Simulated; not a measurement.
**silicon: the defect In_Si**

Computed with PBE, PAW (plane waves to 420 eV). The supercell holds 64 host sites (2×2×2 repeats of the unit cell), with a 2×2×2 shifted k-point sampling for the final energies. Site at the start: the Si site. Energies of charged states are corrected for periodic images (point charge plus alignment at distant sites). Dielectric constants: PBE linear response of the host. Host gap at this level: 0.61 eV. Finite-size and sampling errors can reach tenths of an eV here. PBE underestimates the host's gap, which shifts levels and can delocalise carriers. Spin–orbit coupling is left out, which matters for these heavy elements. Each state is the lowest found from its start.

Formation energies E_f are given with the Fermi level at the valence-band maximum. Chemical conditions: host crystal and elements as references (Δμ(Si) = 0.00 eV, Δμ(In) = 0.00 eV; In taken from its element, since no compound that bounds it was computed at this level; only phases computed here count, gases as isolated molecules at 0 K). Reference phases: In: tetragonal indium, Si: silicon.

| charge | moment (μB) | point group | largest move off a lattice site (Å) | image correction with alignment (eV) | E_f, host crystal and elements as references (eV) |
|---|---|---|---|---|---|
| +1* | not spin-polarised | – | 0.21 | – | – |
| 0* | 1.0 | near Td | 0.18 | – | – |
| −1 | not spin-polarised | Td | 0.15 | 0.02 | 1.73 |

* At this level the carrier isn't localised at the defect: at charge +1 holes occupy the valence band; at charge 0 holes occupy the valence band. Such a state is shallow or no state of the defect, and this cell gives it no level.

Point groups are those of the whole cell at tolerances of 0.03 and 0.1 Å ("near" where only the looser one holds); none is given for unsettled states.

All states together cost very roughly 40 core-minutes.
